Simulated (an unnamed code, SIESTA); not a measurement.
A SIESTA input for a self-consistent single point of Zn7Tc (Fm-3m, 8 atoms in the cell) (DFT, GGA PBEsol with spin-orbit coupling, numerical atomic orbitals DZP, PseudoDojo PBEsol fully relativistic norm-conserving potentials (rewritten from UPF to PSML)):

```
# files in the folder: Zn.psml Tc.psml (PseudoDojo PBEsol fully relativistic)
SystemName  Zn7Tc
SystemLabel zn7tc

NumberOfAtoms                8
NumberOfSpecies              2
%block ChemicalSpeciesLabel
  1 30 Zn
  2 43 Tc
%endblock ChemicalSpeciesLabel
LatticeConstant              1.0 Bohr
%block LatticeVectors
     0.000000000    7.224252899    7.224252899
     7.224252899    0.000000000    7.224252899
     7.224252899    7.224252899    0.000000000
%endblock LatticeVectors
AtomicCoordinatesFormat      Fractional
%block AtomicCoordinatesAndAtomicSpecies
     0.500000000    0.000000000    0.000000000  1
     0.500000000    0.000000000    0.500000000  1
     0.000000000    0.500000000    0.500000000  1
     0.000000000    0.500000000    0.000000000  1
     0.500000000    0.500000000    0.000000000  1
     0.000000000    0.000000000    0.500000000  1
     0.500000000    0.500000000    0.500000000  1
     0.000000000    0.000000000    0.000000000  2
%endblock AtomicCoordinatesAndAtomicSpecies

XC.functional                GGA
XC.authors                   PBEsol
PAO.BasisSize                DZP
PAO.EnergyShift              0.01 Ry
MeshCutoff                   400 Ry
%block kgrid.MonkhorstPack
    6   0   0  0.0
    0   6   0  0.0
    0   0   6  0.0
%endblock kgrid.MonkhorstPack
OccupationFunction           FD
ElectronicTemperature        100.0 meV
Spin                         spin-orbit
%block DM.InitSpin
  1 0.00 0.00 0.00
  2 0.00 0.00 0.00
  3 0.00 0.00 0.00
  4 0.00 0.00 0.00
  5 0.00 0.00 0.00
  6 0.00 0.00 0.00
  7 0.00 0.00 0.00
  8 0.00 0.00 0.00
%endblock DM.InitSpin

MaxSCFIterations             150
SCF.Mixer.Method             Pulay
SCF.Mixer.Weight             0.1
SCF.Mixer.History            6
SCF.DM.Tolerance             1.0E-04
Diag.ParallelOverK           true
WriteForces                  true
Charge.Mulliken              end
```

**Question.** Give the unnamed-code input for the same structure, mesh, smearing and functional.

**Answer.** One input that does it (others would too):

Unnamed-code input:
```yaml
crystal:
  lattice:
    - [0.000000, 3.822910, 3.822910]
    - [3.822910, 0.000000, 3.822910]
    - [3.822910, 3.822910, 0.000000]
  atoms:
    - { symbol: Zn, position: [0.500000, 0.000000, 0.000000] }
    - { symbol: Zn, position: [0.500000, 0.000000, 0.500000] }
    - { symbol: Zn, position: [0.000000, 0.500000, 0.500000] }
    - { symbol: Zn, position: [0.000000, 0.500000, 0.000000] }
    - { symbol: Zn, position: [0.500000, 0.500000, 0.000000] }
    - { symbol: Zn, position: [0.000000, 0.000000, 0.500000] }
    - { symbol: Zn, position: [0.500000, 0.500000, 0.500000] }
    - { symbol: Tc, position: [0.000000, 0.000000, 0.000000] }
basis:
  ecutwfc: 500.0
kpoints:
  mp_grid: { grid: [6, 6, 6] }
hamiltonian:
  xc: pbesol
  pseudopotentials: { paw: { folder: ./paw }, kind: paw_fr }
magnetization:
  noncollinear: true
  spin_orbit: true
scf:
  occupations: { method: fermi_dirac, width: 0.1 }
output:
  forces: true
  eigenvalues: true
  stress: true
```

Basis, cutoffs, solver keys and any potentials are the target program's own. This input uses DFT, PBEsol with spin-orbit coupling, plane waves, PAW files. Both were run without starting moments and stayed non-magnetic. That follows from the start and doesn't show that the ground state has no moment, since no magnetic start was tried.

On SIESTA: the starting cell comes from a database of computed structures (which also holds hypothetical and non-ambient phases and stackings), without a prior relaxation at this level. Values carry the incompleteness of an atom-centred basis. With a pressure of about -14 GPa the cell is away from its equilibrium volume at this level.

On the unnamed code: the starting cell comes from a database of computed structures (which also holds hypothetical and non-ambient phases and stackings), without a prior relaxation at this level.
